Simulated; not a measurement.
Base system: Mg₂Sn (space group Fm-3m, No. 225; a = 6.7460 Å).

It is then changed as follows: a hydrostatic pressure of 4.2 GPa.

Levels (PAW): PBEsol (420 eV, no spin-orbit coupling); r2SCAN (500 eV, no spin-orbit coupling).

The geometry is relaxed with PBEsol.

- PBEsol smallest direct gap: 1.86 eV
- PBEsol band gap: zero
- PBEsol pressure: 4.2 GPa
- PBEsol gap character: absent

What does r2SCAN give at this geometry for the smallest direct gap, band gap, pressure and gap character?

The smallest direct gap rises by 0.57 eV, from 1.86 eV to 2.43 eV; the band gap becomes 0.33 eV (PBEsol: zero); the pressure grows by 0.7 GPa (4.2 GPa → 4.9 GPa); the gap character changes from absent to indirect, Γ → X.

Single points use the geometry relaxed with PBEsol. Their cutoffs differ, which shifts pressures a little. Load acts through the strain it causes; cell and atoms are relaxed under it. No phonon test of stability was made. Gaps under 0.05 eV, about the width of the smearing, are given as zero.
